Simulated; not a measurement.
EuSnO₃ (Pm-3m, No. 221; start mp-862606)

These are PBEsol (plane waves, PAW) values and carry that method's errors.

Numerical settings: plane-wave cutoff 520 eV, 14×14×14 k mesh, Fermi–Dirac smearing 0.05 eV, spin-polarised start, scalar-relativistic PAW data made under PBE.

Cell (relaxed with PBEsol):

Space group Pm-3m (No. 221); a = b = c = 4.075 Å, α = β = γ = 90.00°

```
atom  site  symmetry       x       y       z
----  ----  --------  ------  ------  ------
Eu      1a      m-3m  0.0000  0.0000  0.0000
Sn      1b      m-3m  0.5000  0.5000  0.5000
O       3c    4/mm.m  0.0000  0.5000  0.5000
```

```
Property                                          Result
-----------------------------------------------  -------
magnetic moment (largest site, within a sphere)  6.76 μB
```

Note: the magnetic order was assumed, not searched for or taken from measurement; the 4f shell is treated without U or exact exchange, so its levels and filling can be wrong; functionals without U or exact exchange can leave correlated insulators metallic, so the missing gap need not be real.

Moments are spin moments.

Spin–orbit coupling is not included.

Static lattice: no zero-point or thermal effects.

A start named mp-… is a Materials Project structure, which can be a computed phase never made.
